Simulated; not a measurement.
A structure of (Hf,Zr,Si)OO alloy cell Hf3Zr3O16Si2 (polar orthorhombic (Pca2_1) start) off equilibrium:

```
CELL_PARAMETERS angstrom
      0.21401     4.89255     4.97314
      0.31819    -4.97033     5.04905
      5.48294    -4.98662     0.31189
ATOMIC_POSITIONS crystal
  Zr 0.29856 0.97253 0.03463
  Zr 0.75666 0.44400 0.04158
  Hf 0.20031 0.51266 0.94372
  Si 0.70288 0.00131 0.91727
  Si 0.69605 0.02257 0.46446
  Hf 0.17236 0.52992 0.43847
  Zr 0.74142 0.49600 0.53133
  Hf 0.25242 0.99491 0.54015
  O  0.43155 0.98816 0.36687
  O  0.87821 0.46578 0.35332
  O  0.25247 0.65998 0.63285
  O  0.71409 0.13013 0.62852
  O  0.52596 0.33406 0.15054
  O  0.98873 0.86224 0.10165
  O  0.09439 0.31395 0.81982
  O  0.59908 0.79656 0.86040
  O  0.82605 0.70510 0.67759
  O  0.35889 0.17237 0.69908
  O  0.89681 0.07745 0.38484
  O  0.40366 0.60361 0.33293
  O  0.20272 0.83193 0.84765
  O  0.71127 0.28129 0.86124
  O  0.63588 0.89080 0.16125
  O  0.11159 0.36468 0.20983
```

Calculation: PBE (plane waves to 420 eV, PAW). Spin–orbit coupling is left out. Its k-point mesh 4×4×4, Fermi–Dirac width 0.01 eV.

Problem. What forces act on the atoms (eV/Å, in the order given), and what is the pressure?

Solution. 
```csv
atom,Fx,Fy,Fz
Zr1,-0.121,0.302,0.113
Zr2,0.024,-0.353,-0.121
Hf3,0.020,0.077,0.020
Si4,-0.050,-0.010,-0.203
Si5,-0.362,-0.217,-0.008
Hf6,0.068,0.036,0.018
Zr7,-0.176,0.079,-0.252
Hf8,0.026,0.062,0.008
O9,-0.115,0.130,-0.194
O10,0.074,-0.338,0.002
O11,0.048,0.014,0.201
O12,-0.083,0.022,0.169
O13,0.065,0.277,0.324
O14,0.000,-0.105,0.172
O15,-0.035,0.037,-0.184
O16,0.287,0.288,0.025
O17,0.011,0.164,-0.159
O18,0.220,-0.087,0.067
O19,-0.032,0.201,0.062
O20,0.081,0.116,0.302
O21,0.072,-0.385,0.141
O22,0.104,-0.045,0.052
O23,-0.003,-0.150,-0.227
O24,-0.123,-0.113,-0.326
```

Pressure: -0.61 GPa.
